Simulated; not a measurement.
**A computed series for PtAs2: response to strain**

The parent structure is PtAs2 (space group Pa-3, No. 205; a = 5.980 Å). Axes: x, y, z lie along the cube axes.

Strains are applied to the cell and any free atomic positions relax; under biaxial strain the out-of-plane vector relaxes too.

Method: PBEsol, PAW, 420 eV (no SOC).

Notes on the quantities. energy relative to the base: free energy F; pressure: mean of the normal stresses, compression positive.

```json
[
 {"change": "base", "shortest interatomic distance": "2.424 Å", "energy relative to the base": "0 meV/atom", "pressure": "-0.1 kbar"},
 {"change": "biaxial strain −1.14 %, plane normal [111], relaxed out of plane", "shortest interatomic distance": "2.412 Å", "energy relative to the base": "+4.1 meV/atom", "pressure": "21.7 kbar"},
 {"change": "biaxial strain +1.46 %, plane normal [111], relaxed out of plane", "shortest interatomic distance": "2.426 Å", "energy relative to the base": "+6.1 meV/atom", "pressure": "-2.4 GPa"},
 {"change": "uniaxial strain ε_yy = −5.27 %", "shortest interatomic distance": "2.390 Å", "energy relative to the base": "+56 meV/atom", "pressure": "98.8 kbar"},
 {"change": "uniaxial strain ε_zz = −0.14 %", "shortest interatomic distance": "2.423 Å", "energy relative to the base": "0.0 meV/atom", "pressure": "2.1 kbar"}
]
```

Whether these cells are dynamically stable was not tested. All final runs are without spin polarisation.
